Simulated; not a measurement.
The slab is wurtzite AlN(10-10), 3x2 cell, 3 double layers, lowest double layer fixed; cell 9.3 x 10.0 Å; about 6 Å thick over the host's atoms, 24 atoms held. These are PBE-D3(BJ) (plane waves to 420 eV, PAW) values and carry that method's errors. Sampling: 1x1x1 k points. The slab states were run without spin polarisation. A thicker slab, a larger cell or a denser mesh can move such energies by a tenth of an eV or more. Electronic energies at 0 K: ends relaxed, saddle points by climbing-image NEB or a search from the band's top, no zero-point energy. The saddle order is not shown. The ends were relaxed from one prepared geometry each.

Consider this step: C2H4 binds by two atoms to two surface sites (to an N site 1.8 Å from the first). Bonds to break: none. Bonds to form or keep: N(36)-C(a1), Al(37)-C(a0).

Relaxed start, atoms near the reaction:

```
atom    x (Å)   y (Å)  z (Å)
------  -----  ------  -----
Al(2)   1.562   2.443  6.443
N(3)    1.576   4.341  6.379
N(12)   0.008   6.835  7.228
Al(13)  0.010   5.080  6.977
Al(14)  1.559   7.411  6.435
N(15)   1.551   9.312  6.349
Al(16)  1.572   4.954  4.523
N(17)   1.557   6.850  4.556
N(24)   3.115   1.833  7.199
Al(25)  3.114  10.037  6.966
Al(26)  4.667   2.443  6.440
N(27)   4.654   4.341  6.377
N(31)   3.114   4.361  3.664
N(36)   3.114   6.857  7.192
Al(37)  3.116   5.065  7.133
Al(38)  4.670   7.411  6.434
N(39)   4.679   9.312  6.349
Al(40)  4.657   4.954  4.522
N(41)   4.672   6.850  4.556
Al(42)  3.114   7.442  3.726
N(60)   6.220   6.834  7.229
Al(61)  6.219   5.079  6.975
C(a0)   3.120   3.817  9.472
C(a1)   3.150   5.162  9.595
H(a2)   4.025   3.214  9.397
H(a3)   2.184   3.256  9.442
H(a4)   4.089   5.718  9.657
H(a5)   2.242   5.760  9.693
```

Question: Is there a barrier, and what are it and the reaction energy?

Answer: Barrier 0.16 eV forward and 1.00 eV back, reaction energy -0.83 eV.

Question: How long are the bonds that change, at the top of the path?

Answer: 
| pair | start (Å) | top (Å) | end (Å) |
|---|---|---|---|
| N(36)-C(a1) | 2.94 | 2.27 | 1.52 |
| Al(37)-C(a0) | 2.65 | 2.14 | 1.98 |
